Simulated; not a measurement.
## What ↑↓↑↑↑↓↓↓ start, q = (0, 0, 1/2), 12 atoms does to NbCr2

Start from NbCr$_{2}$ in the cubic Laves (MgCu2 type) structure (space group Fd-3m, No. 227; a = 6.870 Å; non-magnetic).

Modification: the moments start antiparallel in the pattern ↑↓↑↑↑↓↓↓ in a 12-atom cell (cell doubled with q = (0, 0, 1/2) in the reciprocal basis of the base), and the cell is relaxed again.

The values are results of PBEsol, scalar-relativistic without spin-orbit coupling, not measurements. Γ-centred 9×9×9 mesh, Fermi–Dirac width 0.05 eV, for the changed cell.

The volume per atom remains 13.51 Å³ and the energy is nearly the same (to 0.01 eV only: unlike meshes or grids). The band gap stays zero.

Stability against distortions was not tested. Seeded moments were not kept for ↑↓↑↑↑↓↓↓ start, q = (0, 0, 1/2), 12 atoms and the base. The final runs are not spin-polarised.
